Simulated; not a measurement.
Step 1 of the relaxation of Ti vacancy + W on the Ti site in rock-salt TiN, charge 0: positions (Å) and forces (eV/Å). All values below come from PBE, PAW (plane waves to 420 eV). 4×4×4 shifted k-points, no spin polarisation. The relaxation began from host sites. No random moves were made, so the site's symmetry is held.

```
63
Lattice="8.4938 0.0000 0.0000 0.0000 8.4938 0.0000 0.0000 0.0000 8.4938" Properties=species:S:1:pos:R:3:forces:R:3 pbc="T T T"
W      0.0000     2.1235     2.1235    0.0000   -0.8859   -0.8859
Ti     2.1235     0.0000     2.1235   -0.6248   -0.0680   -0.7883
Ti     2.1235     2.1235     0.0000   -0.6248   -0.7883   -0.0680
N      0.0000     0.0000     2.1235    0.0000   -0.0772    0.5711
N      0.0000     2.1235     0.0000    0.0000    0.5711   -0.0772
N      2.1235     0.0000     0.0000    0.8577    0.0525    0.0525
N      2.1235     2.1235     2.1235    0.4297   -0.0029   -0.0029
Ti     0.0000     0.0000     4.2469    0.0000    0.0189    0.1399
Ti     0.0000     2.1235     6.3704    0.0000   -0.8190    0.7503
Ti     2.1235     0.0000     6.3704   -0.7445   -0.0311    0.7535
Ti     2.1235     2.1235     4.2469    0.0651   -0.0274    0.0796
N      0.0000     0.0000     6.3704    0.0000   -0.0416   -0.9164
N      0.0000     2.1235     4.2469    0.0000   -0.1165    0.5084
N      2.1235     0.0000     4.2469   -0.1090    0.0369   -0.0250
N      2.1235     2.1235     6.3704    0.0525    0.0069   -0.0314
Ti     0.0000     4.2469     0.0000    0.0000    0.1399    0.0189
Ti     0.0000     6.3704     2.1235    0.0000    0.7503   -0.8190
Ti     2.1235     4.2469     2.1235    0.0651    0.0796   -0.0274
Ti     2.1235     6.3704     0.0000   -0.7445    0.7535   -0.0311
N      0.0000     4.2469     2.1235    0.0000    0.5084   -0.1165
N      0.0000     6.3704     0.0000    0.0000   -0.9164   -0.0416
N      2.1235     4.2469     0.0000   -0.1090   -0.0250    0.0369
N      2.1235     6.3704     2.1235    0.0525   -0.0314    0.0069
Ti     0.0000     4.2469     4.2469    0.0000    0.0034    0.0034
Ti     0.0000     6.3704     6.3704    0.0000    0.8265    0.8265
Ti     2.1235     4.2469     6.3704   -0.0526    0.0300    0.0215
Ti     2.1235     6.3704     4.2469   -0.0526    0.0215    0.0300
N      0.0000     4.2469     6.3704    0.0000    0.0678    0.0364
N      0.0000     6.3704     4.2469    0.0000    0.0364    0.0678
N      2.1235     4.2469     4.2469   -0.0305   -0.0210   -0.0210
N      2.1235     6.3704     6.3704    0.0105   -0.0119   -0.0119
Ti     4.2469     0.0000     0.0000    0.0000   -0.0090   -0.0090
Ti     4.2469     2.1235     2.1235    0.0000   -0.0207   -0.0207
Ti     6.3704     0.0000     2.1235    0.6248   -0.0680   -0.7883
Ti     6.3704     2.1235     0.0000    0.6248   -0.7883   -0.0680
N      4.2469     0.0000     2.1235    0.0000   -0.0510   -0.0755
N      4.2469     2.1235     0.0000    0.0000   -0.0755   -0.0510
N      6.3704     0.0000     0.0000   -0.8577    0.0525    0.0525
N      6.3704     2.1235     2.1235   -0.4297   -0.0029   -0.0029
Ti     4.2469     0.0000     4.2469    0.0000    0.0578    0.0091
Ti     4.2469     2.1235     6.3704    0.0000   -0.0520    0.0205
Ti     6.3704     0.0000     6.3704    0.7445   -0.0311    0.7535
Ti     6.3704     2.1235     4.2469   -0.0651   -0.0274    0.0796
N      4.2469     0.0000     6.3704    0.0000   -0.0059    0.0749
N      4.2469     2.1235     4.2469    0.0000   -0.0188    0.0450
N      6.3704     0.0000     4.2469    0.1090    0.0369   -0.0250
N      6.3704     2.1235     6.3704   -0.0525    0.0069   -0.0314
Ti     4.2469     4.2469     0.0000    0.0000    0.0091    0.0578
Ti     4.2469     6.3704     2.1235    0.0000    0.0205   -0.0520
Ti     6.3704     4.2469     2.1235   -0.0651    0.0796   -0.0274
Ti     6.3704     6.3704     0.0000    0.7445    0.7535   -0.0311
N      4.2469     4.2469     2.1235    0.0000    0.0450   -0.0188
N      4.2469     6.3704     0.0000    0.0000    0.0749   -0.0059
N      6.3704     4.2469     0.0000    0.1090   -0.0250    0.0369
N      6.3704     6.3704     2.1235   -0.0525   -0.0314    0.0069
Ti     4.2469     4.2469     4.2469    0.0000   -0.0662   -0.0662
Ti     4.2469     6.3704     6.3704    0.0000    0.0504    0.0504
Ti     6.3704     4.2469     6.3704    0.0526    0.0300    0.0215
Ti     6.3704     6.3704     4.2469    0.0526    0.0215    0.0300
N      4.2469     4.2469     6.3704    0.0000    0.0167    0.0111
N      4.2469     6.3704     4.2469    0.0000    0.0111    0.0167
N      6.3704     4.2469     4.2469    0.0305   -0.0210   -0.0210
N      6.3704     6.3704     6.3704   -0.0105   -0.0119   -0.0119
```

The cell's energy here lies 0.59 eV above the relaxed end, reached after 6 steps.
